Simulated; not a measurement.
Consider the formation energy of BeSi (CsCl type, Pm-3m) from the elements. Reaction: Si (diamond) + Be (hcp) → BeSi (CsCl type). Negative: the products are lower in energy. The value is per atom of the solid.

BeSi (CsCl type, Pm-3m), 2 atoms in the cell; this is a structure built by hand that this text hasn't matched to a measured one, k-point mesh 12×12×12 on the run's own vectors.
```
BeSi
1.0
    2.83747     0.00000     0.00000
    0.00000     2.83747     0.00000
    0.00000     0.00000     2.83747
Be Si
1 1
Direct
  0.00000   0.00000   0.00000
  0.50000   0.50000   0.50000
```

Si (diamond, Fd-3m), 2 atoms in the cell, k-point mesh 10×10×10 on the run's own vectors. Conventional cell: a = 5.470 Å, b = 5.470 Å, c = 5.470 Å, α = 90.00°, β = 90.00°, γ = 90.00°.

Be (hcp, P6₃/mmc), 2 atoms in the cell, k-point mesh 30×30×16 on the run's own vectors. Conventional cell: a = b = 2.2644 Å, c = 3.5629 Å, α = β = 90.00°, γ = 120.00°.

Plane-wave PAW calculations with the program, its default PAW set, cutoff 420 eV, 500 eV for r2SCAN. The structures are at rest with PBE; other levels are single points on them. Neutral cells; Fermi-Dirac smearing of at most 0.10 eV in the solids, energies taken to zero width. The lattices are those relaxed with PBE, so at other levels the solids can be strained, which adds to the spread. A dispersion term (D3(BJ), or D4 for r2SCAN) was computed beside these levels and is taken off wherever the name lacks it. No zero-point or thermal terms.

### Question
Predict the value from r2SCAN.

### Answer
0.61 eV/atom, for Si (diamond) + Be (hcp) → BeSi (CsCl type).

### Question
List the value at the remaining levels and say how far they part.

### Answer
```csv
Method,value (eV/atom),less r2SCAN
PBE,0.52,-0.09
```

The levels span 0.09 eV/atom, from PBE (0.52) to r2SCAN (0.61).
